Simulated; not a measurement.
Energy of GeSe in a hypothetical h-BN-type structure (space group No. 194) less that of GeSe (space group No. 62), by level of theory

No measured value is used here.

```tsv
level (code)	value (meV/atom)
PBE	116
PBEsol	(withheld)
PBE-D3(BJ)	195
```

Task: Some entries are withheld; supply them.

Result: 
- PBEsol, value (meV/atom): 156

PBE-D3(BJ): a distance lies near a switch of the dispersion term, which can move the cell. Each level is taken at its own relaxed cell. The program's density-functional and Hartree–Fock values are scalar-relativistic unless marked +SOC, with PAW data made under PBE.
